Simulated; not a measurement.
# GaAs (zinc blende type) under epitaxial strain on (111)

In-plane vectors held, the normal and the atoms relaxed at PBE; strains carry about 0.1 % of mesh error. Materials are held in the type named, stable or not.

Levels used, each named beside its values: PBE (plane waves to 420 eV, PAW); HSE06 (plane waves to 420 eV, PAW); HSE06 with spin-orbit coupling (plane waves to 420 eV, PAW). Geometries and values that name no level are of the first. Values not marked SOC have no spin–orbit coupling; PBE gaps are too small against experiment. On the lattices of InP and InAs, PBE has most likely pulled the s-like conduction level at Γ below the valence top, so its gaps there lie between inverted bands and don't continue the trend of the other rows; HSE06's gap on InAs may be of this kind too. HSE06 ran on meshes of its own (6×6×2); its edges and gaps are taken over the mesh and over extra points off it, mostly where PBE has its edges.

```json
[
 {"in-plane lattice of": "GaP", "strain a1 (%)": "-4.16", "strain a2 (%)": "-4.16", "strain along the normal (%)": "+1.83", "PBE gap (eV)": "0.34", "HSE06 gap (eV)": "1.20", "HSE06+SOC gap (eV)": "1.08"},
 {"in-plane lattice of": "AlP", "strain a1 (%)": "-4.13", "strain a2 (%)": "-4.13", "strain along the normal (%)": "+1.82", "PBE gap (eV)": "0.34", "HSE06 gap (eV)": "1.20", "HSE06+SOC gap (eV)": "1.08"},
 {"in-plane lattice of": "AlAs", "strain a1 (%)": "-0.29", "strain a2 (%)": "-0.29", "strain along the normal (%)": "+0.10", "PBE gap (eV)": "0.19", "HSE06 gap (eV)": "1.04", "HSE06+SOC gap (eV)": "0.92"},
 {"in-plane lattice of": "Ge", "strain a1 (%)": "+0.30", "strain a2 (%)": "+0.30", "strain along the normal (%)": "-0.15", "PBE gap (eV)": "0.11", "HSE06 gap (eV)": "0.94", "HSE06+SOC gap (eV)": "0.84"},
 {"in-plane lattice of": "InP", "strain a1 (%)": "+3.73", "strain a2 (%)": "+3.73", "strain along the normal (%)": "-1.45", "PBE gap (eV)": "0.09", "HSE06 gap (eV)": "0.39", "HSE06+SOC gap (eV)": "0.32"},
 {"in-plane lattice of": "InAs", "strain a1 (%)": "+7.69", "strain a2 (%)": "+7.69", "strain along the normal (%)": "-2.88", "PBE gap (eV)": "0.00", "HSE06 gap (eV)": "0.26", "HSE06+SOC gap (eV)": "0.18"}
]
```
